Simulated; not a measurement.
## K2PtCl6 (Fm-3m, No. 225, 9 atoms in the cell; start COD 2105524)

Method: LDA (PAW).

Run with plane-wave cutoff 520 eV, 6×6×6 k mesh, Fermi–Dirac smearing 0.01 eV, scalar-relativistic PAW data made under PBE.

Cell (measured lattice):

```
CELL_PARAMETERS angstrom
      0.00000     4.87150     4.87150
      4.87150     0.00000     4.87150
      4.87150     4.87150     0.00000
ATOMIC_POSITIONS crystal
  Pt 0.00000 0.00000 0.00000
  K  0.75000 0.75000 0.75000
  K  0.25000 0.25000 0.25000
  Cl 0.76260 0.76260 0.23740
  Cl 0.23740 0.23740 0.76260
  Cl 0.76260 0.23740 0.76260
  Cl 0.23740 0.76260 0.23740
  Cl 0.23740 0.76260 0.76260
  Cl 0.76260 0.23740 0.23740
```

For K2PtCl6 (Fm-3m, No. 225, 9 atoms in the cell; start COD 2105524), the band gap is 1.65 eV and the direct gap at Γ is 2.96 eV.

Note: the file's cell can be that of a phase stable at another temperature; cell and atoms aren't relaxed at this level (largest force component 0.06 eV/Å, pressure -1.9 GPa).

Spin–orbit coupling is not included.

The computed numbers hold no vibrational or temperature effects.

The program is a code for electronic structure.
